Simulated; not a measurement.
Starting structure for the (113) surface of germanium, 1 pair of surface atoms bonded, no caps (bottom of the slab: built like the top, H on every dangling bond, free).

```
CELL_PARAMETERS angstrom
      8.14587     0.00000     0.00000
      2.03647     6.75420     0.00000
      0.00000     0.00000    29.00000
ATOMIC_POSITIONS crystal
  Ge 0.09679 0.00000 0.33268
  Ge 0.40321 0.00000 0.33268
  Ge 0.40909 0.36364 0.34765
  Ge 0.90909 0.36364 0.34765
  Ge 0.13636 0.45455 0.39256
  Ge 0.63636 0.45455 0.39256
  Ge 0.54545 0.81818 0.40753
  Ge 0.04545 0.81818 0.40753
  Ge 0.27273 0.90909 0.45245
  Ge 0.77273 0.90909 0.45245
  Ge 0.68182 0.27273 0.46742
  Ge 0.18182 0.27273 0.46742
  Ge 0.40909 0.36364 0.51233
  Ge 0.90909 0.36364 0.51233
  Ge 0.81818 0.72727 0.52731
  Ge 0.31818 0.72727 0.52731
  Ge 0.54545 0.81818 0.57222
  Ge 0.04545 0.81818 0.57222
  Ge 0.95455 0.18182 0.58719
  Ge 0.45455 0.18182 0.58719
  Ge 0.68182 0.27273 0.63211
  Ge 0.18182 0.27273 0.63211
  Ge 0.09091 0.63636 0.64708
  Ge 0.59091 0.63636 0.64708
  Ge 0.81818 0.72727 0.69199
  Ge 0.31818 0.72727 0.69199
  Ge 0.13048 0.09091 0.71731
  Ge 0.82407 0.09091 0.69662
  H  0.05757 0.93942 0.28269
  H  0.47272 0.93942 0.28269
  H  0.38048 0.47809 0.30053
  H  0.88048 0.47809 0.30053
```

All values below come from PBE (plane waves to 420 eV, PAW).

Set-up: 32 atoms, 12.6 Å thick at the start with caps and adatoms (thin: gaps and levels are the slab's own); mesh 4x4x1; 0.025 eV smearing; dipole correction on; 4 atoms held, the rest relaxed; no symmetry held; no spin, no spin-orbit, no U. Held atoms (counted from 1): 13, 14, 15, 16.

Question: Which atoms move most when this structure relaxes, how far, and what energy is gained?

Answer: the energy falls by 1.56 eV. In PBE it is, or lies within 0.01 eV a 1x1 cell of, the lowest of the 2 structures of its composition computed so far; larger cells were not tried. Moves over a fifth of the largest (Å, atoms counted from 1):

```json
[
 {"atom": "Ge26", "Δx": "-0.04", "Δy": "0.40", "Δz": "-0.47"},
 {"atom": "Ge28", "Δx": "0.20", "Δy": "-0.43", "Δz": "-0.25"},
 {"atom": "Ge25", "Δx": "0.10", "Δy": "-0.22", "Δz": "0.42"},
 {"atom": "H29", "Δx": "-0.14", "Δy": "-0.13", "Δz": "0.31"},
 {"atom": "H30", "Δx": "0.06", "Δy": "-0.13", "Δz": "0.24"},
 {"atom": "Ge27", "Δx": "0.14", "Δy": "0.11", "Δz": "-0.18"},
 {"atom": "Ge24", "Δx": "0.16", "Δy": "0.11", "Δz": "0.11"},
 {"atom": "Ge1", "Δx": "-0.03", "Δy": "0.08", "Δz": "0.17"},
 {"atom": "Ge2", "Δx": "0.01", "Δy": "0.04", "Δz": "0.15"},
 {"atom": "H31", "Δx": "-0.08", "Δy": "-0.10", "Δz": "0.03"},
 {"atom": "Ge5", "Δx": "0.02", "Δy": "0.11", "Δz": "0.06"},
 {"atom": "Ge22", "Δx": "-0.05", "Δy": "-0.11", "Δz": "0.00"}
]
```

Path of the relaxation:

```csv
step,E − E_final (eV),largest force component (eV/Å)
1,1.556,1.416
2,0.701,0.647
3,0.365,0.516
4,0.108,0.415
5,0.026,0.196
6,0.005,0.074
7,0.000,0.022
8,0.000,0.022
```
